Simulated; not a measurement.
ZnS (F-43m), PBEsol with spin-orbit coupling, rigid bands run with an electronic-structure code: band gap 2.07 eV, N_c = 1.89e18 cm⁻³ and N_v = 4.84e19 cm⁻³ at 300 K, conductivity masses of 0.179 mₑ (electrons) and 0.843 mₑ (holes). Take k_BT = 0.02585 eV.

**Question.** Find the intrinsic carrier density and the intrinsic Fermi level.

**Answer.** n_i = √(N_c N_v) exp(−E_g/2k_BT) = 9.56e18 × exp(−40.04) = 3.9e1 cm⁻³. The level lies (k_BT/2) ln(N_v/N_c) = 42 meV from mid-gap (positive towards the conduction band). Each 0.1 eV added to the gap lowers n_i by a factor of 6.9.

**Question.** A film of it is 8 nm thick. Estimate the confinement energies in an infinite well.

**Answer.** ħ²π²/(2m t²) = 0.376 eV·nm²/(m/mₑ × t²) gives 32.8 meV for electrons and 6.97 meV for holes, so the gap would widen to about 2.11 eV. Finite barriers and nonparabolic bands lower this, and with several valleys or bands the heaviest mass along the normal sets the lowest level, not this average.

**Question.** What thermal injection velocity √(2k_BT/πm) limits a ballistic channel?

**Answer.** 1.27e7 cm/s for electrons and 5.86e6 cm/s for holes, a ratio of √(m_h/m_e) = 2.17, for dilute carriers.

Rigid, parabolic bands with the computed gap; masses take one relaxation time for all states.
